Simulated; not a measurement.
Step 5 of a relaxation of a melt-quenched model of amorphous Hf₁₈O₃₅F₂. It is a model cell: composition and starting density were chosen by hand, and all elements were melted together.

```
CELL_PARAMETERS angstrom
      8.74787    -0.12089    -0.03930
     -0.12089     8.97813    -0.18092
     -0.03930    -0.18092     9.08184
ATOMIC_POSITIONS crystal
  Hf 0.93101 0.63790 0.49022
  Hf 0.79858 0.51221 0.83470
  Hf 0.15144 0.46851 0.15688
  Hf 0.84945 0.32537 0.28580
  Hf 0.00995 0.98931 0.43697
  Hf 0.97019 0.13742 0.80572
  Hf 0.20608 0.12159 0.14913
  Hf 0.29071 0.21960 0.58454
  Hf 0.53806 0.49621 0.54958
  Hf 0.64339 0.81653 0.01538
  Hf 0.49929 0.49663 0.14123
  Hf 0.03957 0.78757 0.05221
  Hf 0.56460 0.10777 0.29552
  Hf 0.63045 0.86167 0.62920
  Hf 0.29546 0.95070 0.82015
  Hf 0.60057 0.17222 0.86809
  Hf 0.36320 0.77572 0.35669
  Hf 0.19232 0.52290 0.80506
  O  0.48480 0.26039 0.45732
  O  0.01842 0.27211 0.13734
  O  0.80174 0.12605 0.35378
  O  0.01854 0.53551 0.97977
  O  0.19434 0.75116 0.86806
  O  0.33162 0.49544 0.98153
  O  0.32134 0.32044 0.18678
  O  0.12817 0.79012 0.45290
  O  0.70103 0.64178 0.66809
  O  0.37379 0.11297 0.96778
  O  0.42797 0.54833 0.35080
  O  0.98924 0.55422 0.68294
  O  0.55750 0.93382 0.43151
  O  0.51637 0.73359 0.17653
  O  0.84941 0.77553 0.92578
  O  0.64431 0.32222 0.18054
  O  0.44945 0.08536 0.69453
  O  0.32119 0.44589 0.63108
  O  0.44210 0.72335 0.56915
  O  0.02976 0.48187 0.34836
  O  0.75041 0.48349 0.42971
  O  0.04126 0.95966 0.21592
  O  0.64529 0.03502 0.07826
  O  0.09531 0.01006 0.95158
  O  0.50869 0.84485 0.84263
  O  0.16207 0.16717 0.40446
  O  0.60933 0.37239 0.74502
  O  0.20311 0.69095 0.18595
  O  0.82478 0.28628 0.89321
  O  0.35856 0.99129 0.24932
  O  0.13602 0.29216 0.77915
  O  0.84082 0.84855 0.51987
  O  0.15014 0.02359 0.65793
  O  0.74517 0.02796 0.77241
  O  0.65829 0.56762 0.99550
  F  0.87694 0.72332 0.22299
  F  0.92362 0.17806 0.58971
```

Method: PBE, scalar-relativistic without spin-orbit coupling (plane waves to 420 eV, PAW). Sampling: the zone centre alone; Fermi-Dirac width 0.02 eV; no spin polarisation.

Give the forces on the atoms.


```json
[
 {"atom": "Hf1", "Fx": "-0.02", "Fy": "0.02", "Fz": "-0.12"},
 {"atom": "Hf2", "Fx": "0.00", "Fy": "0.04", "Fz": "0.04"},
 {"atom": "Hf3", "Fx": "-0.01", "Fy": "-0.04", "Fz": "0.03"},
 {"atom": "Hf4", "Fx": "0.01", "Fy": "0.03", "Fz": "0.05"},
 {"atom": "Hf5", "Fx": "-0.01", "Fy": "-0.04", "Fz": "-0.02"},
 {"atom": "Hf6", "Fx": "0.00", "Fy": "-0.01", "Fz": "-0.08"},
 {"atom": "Hf7", "Fx": "0.05", "Fy": "0.01", "Fz": "-0.01"},
 {"atom": "Hf8", "Fx": "-0.05", "Fy": "0.01", "Fz": "0.01"},
 {"atom": "Hf9", "Fx": "0.01", "Fy": "-0.01", "Fz": "0.00"},
 {"atom": "Hf10", "Fx": "0.04", "Fy": "-0.03", "Fz": "0.10"},
 {"atom": "Hf11", "Fx": "-0.02", "Fy": "-0.02", "Fz": "-0.01"},
 {"atom": "Hf12", "Fx": "-0.09", "Fy": "0.10", "Fz": "0.10"},
 {"atom": "Hf13", "Fx": "0.00", "Fy": "-0.02", "Fz": "-0.01"},
 {"atom": "Hf14", "Fx": "-0.02", "Fy": "-0.02", "Fz": "0.03"},
 {"atom": "Hf15", "Fx": "0.04", "Fy": "-0.03", "Fz": "0.06"},
 {"atom": "Hf16", "Fx": "-0.01", "Fy": "0.01", "Fz": "-0.04"},
 {"atom": "Hf17", "Fx": "0.04", "Fy": "-0.01", "Fz": "0.02"},
 {"atom": "Hf18", "Fx": "0.06", "Fy": "-0.03", "Fz": "0.02"},
 {"atom": "O19", "Fx": "-0.01", "Fy": "0.00", "Fz": "0.01"},
 {"atom": "O20", "Fx": "0.00", "Fy": "-0.01", "Fz": "0.05"},
 {"atom": "O21", "Fx": "-0.12", "Fy": "-0.07", "Fz": "-0.24"},
 {"atom": "O22", "Fx": "-0.02", "Fy": "0.05", "Fz": "0.06"},
 {"atom": "O23", "Fx": "-0.02", "Fy": "-0.02", "Fz": "0.01"},
 {"atom": "O24", "Fx": "-0.02", "Fy": "0.00", "Fz": "-0.02"},
 {"atom": "O25", "Fx": "0.02", "Fy": "0.03", "Fz": "0.02"},
 {"atom": "O26", "Fx": "-0.04", "Fy": "0.02", "Fz": "-0.03"},
 {"atom": "O27", "Fx": "0.01", "Fy": "-0.01", "Fz": "-0.02"},
 {"atom": "O28", "Fx": "0.00", "Fy": "0.02", "Fz": "-0.01"},
 {"atom": "O29", "Fx": "-0.06", "Fy": "0.00", "Fz": "0.00"},
 {"atom": "O30", "Fx": "0.01", "Fy": "0.01", "Fz": "-0.03"},
 {"atom": "O31", "Fx": "0.01", "Fy": "0.01", "Fz": "0.02"},
 {"atom": "O32", "Fx": "-0.07", "Fy": "0.02", "Fz": "-0.02"},
 {"atom": "O33", "Fx": "0.02", "Fy": "-0.09", "Fz": "-0.02"},
 {"atom": "O34", "Fx": "-0.02", "Fy": "-0.04", "Fz": "0.00"},
 {"atom": "O35", "Fx": "-0.02", "Fy": "0.00", "Fz": "-0.01"},
 {"atom": "O36", "Fx": "-0.01", "Fy": "0.00", "Fz": "0.04"},
 {"atom": "O37", "Fx": "-0.02", "Fy": "-0.01", "Fz": "-0.01"},
 {"atom": "O38", "Fx": "-0.02", "Fy": "0.07", "Fz": "-0.05"},
 {"atom": "O39", "Fx": "-0.02", "Fy": "0.02", "Fz": "-0.01"},
 {"atom": "O40", "Fx": "0.17", "Fy": "0.17", "Fz": "0.04"},
 {"atom": "O41", "Fx": "-0.02", "Fy": "0.02", "Fz": "-0.01"},
 {"atom": "O42", "Fx": "-0.03", "Fy": "-0.05", "Fz": "0.05"},
 {"atom": "O43", "Fx": "0.02", "Fy": "0.00", "Fz": "0.02"},
 {"atom": "O44", "Fx": "0.05", "Fy": "0.00", "Fz": "-0.03"},
 {"atom": "O45", "Fx": "-0.06", "Fy": "-0.04", "Fz": "-0.01"},
 {"atom": "O46", "Fx": "-0.01", "Fy": "0.06", "Fz": "-0.04"},
 {"atom": "O47", "Fx": "0.02", "Fy": "0.02", "Fz": "0.02"},
 {"atom": "O48", "Fx": "0.01", "Fy": "0.00", "Fz": "-0.01"},
 {"atom": "O49", "Fx": "0.22", "Fy": "0.18", "Fz": "0.12"},
 {"atom": "O50", "Fx": "0.06", "Fy": "0.08", "Fz": "0.13"},
 {"atom": "O51", "Fx": "-0.03", "Fy": "0.00", "Fz": "-0.05"},
 {"atom": "O52", "Fx": "0.00", "Fy": "0.03", "Fz": "-0.06"},
 {"atom": "O53", "Fx": "0.01", "Fy": "0.03", "Fz": "0.00"},
 {"atom": "F54", "Fx": "0.00", "Fy": "-0.31", "Fz": "-0.26"},
 {"atom": "F55", "Fx": "-0.03", "Fy": "-0.17", "Fz": "0.19"}
]
```
(forces in eV/Å)
